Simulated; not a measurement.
# By hand: energy change on adding Al to slab B from Al (fcc)

Consider the energy change on adding Al to slab B from Al (fcc). Reaction: cell B + Al (fcc) → cell A. Negative: the products are lower in energy.

A: a slab of TiN (rock salt, Fm-3m) cut along (100), 55 atoms, square cell of 9.01 Å (81.2 Å²), symmetry P4mm within 0.02 Å, 6.3 Å thick under 16 Å of vacuum, in-plane vectors held at the crystal's; planes from bottom to top: Ti9N9 × 3 | Al, its two faces unlike (dipole correction applied); added, foreign or displaced atoms, above the top plane: Al bound to 1 N at 1.91 Å; partly filled levels (a metallic host or states in the gap) with PBE; against B it holds Al more, on a cell with 18 atoms a plane. Spin state of A with PBE: run without spin.

B: a slab of TiN (rock salt, Fm-3m) cut along (100), 54 atoms, square cell of 9.01 Å (81.2 Å²), symmetry P4/mmm within 0.02 Å, 4.4 Å thick under 16 Å of vacuum, in-plane vectors held at the crystal's; planes from bottom to top: Ti9N9 × 3; all atoms within 0.5 Å of the crystal's sites, so no reconstruction; spin state with PBE: no moments.

Method: PAW, neutral cells at 0 K with nuclei at rest, on structures from PBE. The program runs with its default PAW set. Other levels take these structures. The lattices are those relaxed with PBE, so at other levels the solids can be strained, which adds to the spread. Larger cells are relaxed from a start prepared with the learned potential CHGNet, on a coarser mesh till forces fall under 0.03 eV/Å, which some starts already meet. A dispersion term (D3(BJ), or D4 for r2SCAN) was computed beside these levels and is taken off wherever the name lacks it. Cell A has symmetry P4mm within 0.02 Å and got no random move, so less symmetric positions, which may lie lower, weren't tried.

Total energies of the cells in eV, at zero smearing width. They compare only within one column; the weights balance every element.

| cell | atoms | weight | PBE | r2SCAN+D4 |
|---|---|---|---|---|
| A: TiN(100) slab with Al | 55 | +1 | -78475.73142 | -78641.58510 |
| B: TiN(100) slab | 54 | −1 | -77939.33925 | -78102.16966 |
| Al (fcc) | 1 | −1 | -537.50370 | -540.52430 |

PBE: (-78475.73142) − (-77939.33925) − (-537.50370) = 1.112 eV.

r2SCAN+D4: (-78641.58510) − (-78102.16966) − (-540.52430) = 1.109 eV.

What follows from the PBE value: Per mole of the reaction as written, 1.112 eV × 96.485 = 107.3 kJ.
